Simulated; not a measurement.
**A computed series for KF: response to strain**

Take KF in the rock salt structure (space group Fm-3m, No. 225; a = 5.421 Å) as the base. Axes: x, y, z lie along the cube axes.

Strains are applied to the cell and any free atomic positions relax; under biaxial strain the out-of-plane vector relaxes too.

All numbers come from an electronic-structure code, PBE, PAW, cutoff 420 eV, scalar-relativistic without spin-orbit coupling.

Notes on the quantities. energy relative to the base: free energy F.

| biaxial strain, plane normal [001], relaxed out of plane (%) | energy relative to the base (meV/atom) |
|---|---|
| -3 | 8.5 |
| -2.5 | 5.8 |
| -2 | 3.6 |
| -1.5 | 2.0 |
| -1 | ? |
| -0.5 | 0.2 |
| 0 | 0.0 |

Task: Fit ΔE = Aε² + Bε³ (ε in %) to the rows shown and predict the withheld row.

Result: Least squares on the printed values gives A = 0.825 and B = -0.040 meV/atom (largest residual 0.0 meV/atom); this predicts 0.9 meV/atom, and the run gives 0.9 meV/atom, in agreement.

Whether these cells are dynamically stable was not tested.
